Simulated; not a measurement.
## Unnamed-code run on CoO (Fm-3m, 4 atoms in the cell): self-consistent single point

Method of the run: PBE, PAW files (plane waves; the unnamed code).

This input was run:

Unnamed-code input:
```yaml
crystal:
  lattice:
    - [4.238700, 2.119350, 2.119350]
    - [2.119350, 4.238700, 2.119350]
    - [2.119350, 2.119350, 4.238700]
  atoms:
    - { symbol: Co, position: [0.000000, 0.000000, 0.000000], spin: 3.0 }
    - { symbol: Co, position: [0.500000, 0.500000, 0.500000], spin: -3.0 }
    - { symbol: O, position: [0.250000, 0.250000, 0.250000] }
    - { symbol: O, position: [0.750000, 0.750000, 0.750000] }
basis:
  ecutwfc: 420.0 eV
kpoints:
  mp_grid:
    grid: [10, 10, 10]
hamiltonian:
  xc: pbe
  pseudopotentials:
    paw: { folder: ./paw }
    kind: paw
magnetization:
  spin_polarized: true
scf:
  occupations:
    method: fermi_dirac
    width: 0.05 eV
output:
  forces: true
  eigenvalues: true
  stress: true
```

Output (repeated stretches shortened):

```
WARN dft: RAYON_NUM_THREADS=1 ignored (pool sized by the plan → 1); use --threads N
basis.fft_grid_basis auto: the FFT boxes are laid along the combinations [[1, 0, -1], [0, 1, -1], [0, 0, 1]] of the cell's own vectors, 2.997, 2.997 and 5.191 …
Pseudopotentials: kind: paw
Pseudopotential: Co, paw, valence charge 17
Pseudopotential: O, paw, valence charge 6
Crystal: 4 atoms, lattice volume = 38.077 Å³
Basis set: ecut = 420 eV, 707 PW (Γ), FFT grids on a1−a3, a2−a3, a3, exchange–correlation on 48×48×72 points (8 copies of the dense FFT grid, shifted against one another)
Bands: 32, of which v1, the nominal top of the filled ones, is band 23 counted from 1 (22 counted from 0)
Symmetry: 12 space group operations
Space group: R-3m (ITA 166), of the structure as read, at distance tolerance 3.4e-5 Å
Magnetic group: BNS 166.102 (UNI 1332), of the structure as read, at distance tolerance 3.4e-5 Å
k-points: 116 of 1000
Initial density: superposition of atomic densities (chi_scale 0.1, normalization cell, long waves kept (reshape's long-wave potential 0.00 eV rms))
Starting moments: Σ|m| = 6 μB on 2 of 4 sites
Starting magnetic order: antiferromagnet; a translation exchanges its spin sublattices: spin-degenerate at every k-point
Initial wavefunctions: pseudopotential atomic-orbital guess
Eigensolver: davidson
Functional: x = pbe(κ = 0.804, μ = 0.2195149727645171), c = pbe(β = 0.06672455060314922)
spin-down is spin-up translated by (0.5, 0.5, 0.5) …
SCF iter   1: F=—  HF=-11383.458355 eV  |F-HF|=—  |Δ(HF+E_count)|=         —  Δρ=1.14e-1 (↑1.14e-1 ↓1.14e-1)  dr2=1.13e1  dr2_m=8.30e-1  M=0.000 μB ∫|m|=4.579 μB  β_m=0.30  ethr=3.10e-3  ⟨swp⟩=5.2  Hψ=13609  notcnv=0  defer=51
Mixer restart at iter 1: flushing history
all-band conjugate gradients solve this SCF's bands
preconditioner: auto → Kerker (q_TF=auto, 2.816 Å⁻¹)
spin=Collinear: Kerker preconditioning applied to the charge; magnetization (m = ρ↑ − ρ↓) channel mixes plain (no charge-response kernel on spin).
SCF iter   2: F=—  HF=-11384.046673 eV  |F-HF|=—  |Δ(HF+E_count)|=   5.88e-1  Δρ=4.38e-2 (↑4.38e-2 ↓4.38e-2)  dr2=1.72e0  dr2_m=1.45e-1  M=0.000 μB ∫|m|=4.953 μB  β_m=0.38  ethr=3.10e-3  ⟨swp⟩=3.9  Hψ=8401  notcnv=0  defer=228
SCF iter   3: F=—  HF=-11384.472489 eV  |F-HF|=—  |Δ(HF+E_count)|=   4.26e-1  Δρ=2.17e-2 (↑2.17e-2 ↓2.17e-2)  dr2=4.73e-1  dr2_m=3.48e-2  M=0.000 μB ∫|m|=5.013 μB  β_m=0.56  ethr=3.10e-3  ⟨swp⟩=2.0  Hψ=5258  notcnv=0  defer=231
SCF iter   4: F=—  HF=-11384.504931 eV  |F-HF|=—  |Δ(HF+E_count)|=   3.24e-2  Δρ=8.34e-3 (↑8.34e-3 ↓8.34e-3)  dr2=3.38e-2  dr2_m=4.17e-3  M=0.000 μB ∫|m|=5.092 μB  β_m=0.78  ethr=1.03e-3  ⟨swp⟩=2.0  Hψ=5454  notcnv=0  defer=232
SCF iter   5: F=—  HF=-11384.538333 eV  |F-HF|=—  |Δ(HF+E_count)|=   3.34e-2  Δρ=2.81e-3 (↑2.81e-3 ↓2.81e-3)  dr2=4.56e-3  dr2_m=1.07e-3  M=0.000 μB ∫|m|=5.115 μB  β_m=0.89  ethr=7.35e-5  ⟨swp⟩=2.9  Hψ=6679  notcnv=0  defer=338
SCF iter   6: F=—  HF=-11384.540308 eV  |F-HF|=—  |Δ(HF+E_count)|=   1.97e-3  Δρ=1.40e-3 (↑1.40e-3 ↓1.40e-3)  dr2=7.33e-4  dr2_m=2.09e-4  M=0.000 μB ∫|m|=5.115 μB  β_m=0.85  ethr=9.92e-6  ⟨swp⟩=2.0  Hψ=6108  notcnv=0  defer=338
SCF iter   7: F=—  HF=-11384.540455 eV  |F-HF|=—  |Δ(HF+E_count)|=   1.47e-4  Δρ=1.05e-3 (↑1.05e-3 ↓1.05e-3)  dr2=3.32e-4  dr2_m=1.44e-4  M=0.000 μB ∫|m|=5.112 μB  β_m=0.93  ethr=1.59e-6  ⟨swp⟩=2.0  Hψ=6606  notcnv=0  defer=338
SCF iter   8: F=—  HF=-11384.541485 eV  |F-HF|=—  |Δ(HF+E_count)|=   1.03e-3  Δρ=5.01e-4 (↑5.01e-4 ↓5.01e-4)  dr2=9.99e-5  dr2_m=3.52e-5  M=0.000 μB ∫|m|=5.113 μB  β_m=0.96  ethr=7.23e-7  ⟨swp⟩=2.0  Hψ=6626  notcnv=0  defer=338
SCF iter   9: F=—  HF=-11384.541718 eV  |F-HF|=—  |Δ(HF+E_count)|=   2.34e-4  Δρ=2.19e-4 (↑2.19e-4 ↓2.19e-4)  dr2=2.46e-5  dr2_m=6.51e-6  M=0.000 μB ∫|m|=5.111 μB  β_m=0.98  ethr=2.17e-7  ⟨swp⟩=2.0  Hψ=6440  notcnv=0  defer=338
SCF iter  10: F=—  HF=-11384.541781 eV  |F-HF|=—  |Δ(HF+E_count)|=   6.27e-5  Δρ=4.55e-5 (↑4.55e-5 ↓4.55e-5)  dr2=1.31e-6  dr2_m=1.69e-7  M=0.000 μB ∫|m|=5.111 μB  β_m=0.99  ethr=5.34e-8  ⟨swp⟩=2.0  Hψ=6440  notcnv=0  defer=338
SCF iter  11: F=—  HF=-11384.541784 eV  |F-HF|=—  |Δ(HF+E_count)|=   3.32e-6  Δρ=9.80e-6 (↑9.80e-6 ↓9.80e-6)  dr2=4.54e-8  dr2_m=1.11e-8  M=0.000 μB ∫|m|=5.111 μB  β_m=0.90  ethr=2.84e-9  ⟨swp⟩=2.0  Hψ=6487  notcnv=0  defer=338
SCF iter  12: F=-11384.541785 eV  HF=-11384.541785 eV  |F-HF|=3.43e-9  |Δ(HF+E_count)|=   5.76e-8  Δρ=3.14e-6 (↑3.14e-6 ↓3.14e-6)  dr2=7.54e-9  dr2_m=1.19e-9  M=0.000 μB ∫|m|=5.111 μB  ethr=9.86e-11  ⟨swp⟩=8.0  Hψ=17922  notcnv=0
SCF 1 converged in 12 iterations: F = -11384.541785 eV  dr2 = 7.54e-9
SCF converged after 12 iterations
Magnetization: 0.0000 μB (23.0000 up, 23.0000 down)
Absolute magnetization: 5.1134 μB (∫|ρ↑−ρ↓|, with the PAW one-centre terms)
Spin contamination: 2.4879 ħ² per cell (⟨S²⟩ above its minimum at these occupations)
Per-site moments (μB) at R_I (Å): [(2.369727975221604, 0.874231875), (-2.369727975221604, 0.874231875), (1.7523884469956267e-16, 0.874231875), (-1.5631129868116452e-16, 0.874231875)]
Free energy (F): -11384.541785 eV
Harris-Foulkes:  -11384.541785 eV  (|F-HF|=3.43e-9)
Internal energy: -11384.486807 eV  (E = F + TS)
E sigma→0 (E₀):  -11384.514296 eV
Entropy (-TS):   -0.054978 eV (-13.744 meV/atom)
Fermi energy:    14.157600 eV
--- Per-component energies (eV) ---
  E_band       = -597.763465
  E_kinetic    = 911.463687
  E_local      = -6460.017448  (includes V_loc(G=0)·N_el)
  E_nonlocal   = 988.897589
  E_hartree    = 2792.796369
  E_xc         = -321.502488
  E_vxc        = -411.976283  (∫ρ·V_xc dr)
  E_paw        = -3478.836066  (= ΣΔE_a)
  E_vpaw       = -1211.730385  (= ΣTr[D̂ρ^β])
  E_aug_tail   = 0.001462  (compensation charges beyond the density's cutoff)
  E_ewald      = -5817.289912
  E_smearing   = -0.054978  (= −TS)
  E_closure    = 0.000000  (closes the sum)
  Σ components = -11384.541785   (vs F -11384.541785, Δ=0.00e0)
--- Forces (eV/Å), atoms counted from 1 ---
  atom   1  Co    -0.00000000    -0.00000000     0.00000000
   [... zero for the other atoms too ...]
  max |Σ_I F_I| component: 6.31e-29 eV/Å
--- Stress (GPa, compression-positive) ---
       -1.304135       3.572554       3.572554
        3.572554      -1.304135       3.572554
        3.572554       3.572554      -1.304135
  P = ⅓ Tr σ = -1.3041 GPa (-13.041 kbar)
  The stress holds the Pulay correction. Without it, at fixed plane waves, as pw.x and ABINIT print it: P = -1.8593 GPa
--- Band table (eV; the first three rows and the last of 232) ---
  k-point 0 ↑: bands = ["-82.5491", "-79.6117", "-45.9862", "-45.7378", "-45.7378", "-43.0244", "-42.9205", "-42.9205", "-6.0551", "-4.7639", "6.0603", "8.5572", "8.5572", "11.1044", "11.1069", "11.1069", "11.4275", "11.5979", "11.5979", "12.2679", [...]
  k-point 1 ↑: bands = ["-82.5489", "-79.6114", "-45.9858", "-45.7407", "-45.7385", "-43.0240", "-42.9241", "-42.9214", "-5.9573", "-4.7514", "6.2322", "8.4990", "8.5874", "10.1528", "10.7106", "10.7169", "11.4595", "11.8035", "11.8860", "12.3465", [...]
  k-point 2 ↑: bands = ["-82.5482", "-79.6107", "-45.9847", "-45.7483", "-45.7404", "-43.0227", "-42.9330", "-42.9237", "-5.6902", "-4.7167", "6.6903", "8.3019", "8.6604", "8.8375", "10.0724", "10.1852", "11.4233", "11.9888", "12.0704", "12.6015", [...]
  k-point 115 ↓: bands = ["-82.5491", "-79.6117", "-45.9861", "-45.7378", "-45.7378", "-43.0247", "-42.9206", "-42.9206", "-5.4701", "-5.4553", "7.9060", "8.1662", "9.0017", "9.0017", "9.9110", "9.9110", "11.6758", "11.6758", "11.7104", "13.3986", [...]
```

The run converged in 12 iterations.

The starting cell has typed, rounded lattice constants, without a prior relaxation at this level. Its lattice was rescaled by up to half a per cent. The magnetic order is the one reached from the typed start; others were not searched systematically. The unnamed code's pressure includes its estimate of the finite-basis (Pulay) stress. Without the estimate this run gives -1.86 GPa.
